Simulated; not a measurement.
Worked example: self-consistent single point of CdF2 (Fm-3m, 3 atoms in the cell) in the unnamed code.

Computed with HSE06, default PAW files made with PBE (plane waves; the unnamed code).

```yaml
crystal:
  lattice:
    - [0.00000, 2.64003, 2.64003]
    - [2.64003, 0.00000, 2.64003]
    - [2.64003, 2.64003, 0.00000]
  atoms:
    - { symbol: Cd, position: [0.00000, 0.00000, 0.00000] }
    - { symbol: F, position: [0.25000, 0.25000, 0.25000] }
    - { symbol: F, position: [0.75000, 0.75000, 0.75000] }
```

Reference input (self-consistent single point, DFT, HSE06, plane waves, default PAW files made with PBE): basis.ecutwfc = 420 eV; kpoints.mp_grid.grid = 5 5 5; hamiltonian.xc = hse06; hamiltonian.pseudopotentials = {kind: paw} (the program's default PAW files); scf.occupations.method = fixed. This run's input differs from it in these lines:

Unnamed-code input:
```diff
@@ -13,3 +13,3 @@
 kpoints:
-  mp_grid: { grid: [5, 5, 5] }
+  mp_grid: { grid: [5, 5, 5], shift: [0.5, 0.5, 0.5] }
 hamiltonian:
```

Output, abridged:

```
   [... inner SCF lines left out ...]
SCF 1 stopped early in 2 iterations: F = -9871.999163 eV  dr2 = 1.35e-5
Functional: x = pbe(κ = 0.804, μ = 0.2195149727645171) + 0.25 (exact − pbe) at short range (hse, ω = 0.20786987370883472 Å⁻¹), c = pbe(β = 0.06672455060314922); HSE06 as pw.x's `hse` composes it (authors' and Libxc's form: `xc: wpbeh`)
Exchange kernel: α = 0.2500, screened, ω = 0.2079 Å⁻¹, Wigner–Seitz truncation, v(0) = 1041.2077 eV·Å³, q-mesh 5×5×5, nearest image of the exchange supercell L = 18.67 Å, pair-density grid 15×15×15, without the augmentation charges, whose exchange [...]
SCF 2 stopped early in 6 iterations: F = -9875.505382 eV  dr2 = 2.04e-7
hybrid outer 1: dexx = +1.388e-2 eV, tail = 3.73e-5 eV
Exchange kernel: α = 0.2500, screened, ω = 0.2079 Å⁻¹, Wigner–Seitz truncation, v(0) = 1041.2077 eV·Å³, q-mesh 5×5×5, nearest image of the exchange supercell L = 18.67 Å, pair-density grid 15×15×15, without the augmentation charges, whose exchange [...]
SCF 3 converged in 5 iterations: F = -9875.505575 eV  dr2 = 2.00e-10
hybrid outer 2: dexx = +3.383e-7 eV, tail = 2.78e-8 eV, Δε = 2.71e-3 eV (about 8.81e-5 eV left of the loop's levels), ΔF = 7.02e-5 eV/Å (tail 3.32e-5)
the search or the solves at the SCF's close seem to have found levels that the self-consistency loop had missed (the run counts 1) …
hybrid SCF converged: 2 outer / 11 inner (+2 warm-up), last move |dexx| = 3.38e-7 eV, tail = 2.78e-8 eV
Stability not checked (fock_operator)
Free energy (F): -9875.505576 eV
Frozen-core exchange: fock
Internal energy: -9875.505576 eV  (E = F + TS)
E sigma→0 (E₀):  -9875.505576 eV
Fermi energy:    5.783828 eV
--- Forces (eV/Å), atoms counted from 1 ---
   [... lines left out ...]
  atom   3  F      0.00003871     0.00003871     0.00003871
--- Stress (GPa, compression-positive) ---
        9.602358       0.000331       0.000331
        0.000331       9.602358       0.000331
        0.000331       0.000331       9.602358
  P = ⅓ Tr σ = 9.6024 GPa (96.024 kbar)
  The stress holds the Pulay correction. Without it, at fixed plane waves, as pw.x and ABINIT print it: P = 9.1231 GPa
```

The run converged, with 13 iterations in all over 3 SCF loops. Against the reference run the free energy stays essentially unchanged (within 1 meV/atom), the pressure stays at 9.60 GPa and the gap on the mesh goes from 5.544 to 5.880 eV.

The starting cell comes from a database of computed structures (which also holds hypothetical and non-ambient phases and stackings), without a prior relaxation at this level. Its lattice was rescaled by a random factor within 2.5 % of one. The unnamed code's pressure includes its estimate of the finite-basis (Pulay) stress. Another mesh or the band path of this cell gives a smaller gap, so this value is not converged in the mesh.

The mesh has a lower symmetry than the crystal, so small forces and shears that the space group forbids can appear.

The gap on the mesh is larger here because the shifted mesh leaves out Γ, where the lowest conduction level of the reference run lies.

Cost on one core of a shared machine: roughly 30 s.
